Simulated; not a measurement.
Functionals compared on the (111) surface of Ti3AlC in its 1x1 cell (cut with top plane C, bottom plane C), outermost plane spacing 1.21 Å in the ideal cut (one of several cuts of this face), with 1 C a cell over the bulk's ratio, in the program (plane waves, PAW). The structure was relaxed with PBE; the other rows are single points on it. Cutoff 420 eV.

Model: 21-atom slab, C5Al4Ti12, 9.7 Å thick at the start (thin: gaps and levels are the slab's own), 8x8x1 mesh, Fermi-Dirac 0.1 eV, dipole correction, all atoms relaxed; held to the start's symmetry, so lower structures may exist; no spin, no spin-orbit, no U. These notes are the PBE run's.

```
functional  work function of the top face (eV)           rough cost of the single point
----------  ----------------------------------  ---------------------------------------
PBE                                       5.21                                        –
LDA                                       5.46  about 100 core-seconds (a rough figure)
PBEsol                                    5.27                 roughly 110 core-seconds
RPBE                                      5.08  about 100 core-seconds (a rough figure)
```

The program is an electronic-structure code.
